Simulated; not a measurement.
The parent structure is SiS2 (space group Ibam, No. 72; a = 6.019 Å, b = 9.396 Å, c = 5.545 Å; made of chains). Axes: x, y, z lie along a, b, c of the conventional cell.

All numbers come from PBEsol (PAW, no spin-orbit coupling).

Strains are applied to the cell and any free atomic positions relax.

One change was made to it. Results:

| quantity | base | after |
|---|---|---|
| band gap | 2.80 eV | 2.81 eV |
| smallest direct gap | 2.94 eV | 2.95 eV |

### Question
What was done to the base?
A. uniaxial strain ε_yy = +0.32 %
B. isotropic strain +1.51 %
C. isotropic strain −2.34 %

### Answer
A, uniaxial strain ε_yy = +0.32 %. For comparison, the band gap in the other runs: isotropic strain +1.51 % gives 2.88 eV; isotropic strain −2.34 % gives 2.67 eV.

Whether these cells are dynamically stable was not tested. No dispersion term is included in the PBEsol runs.
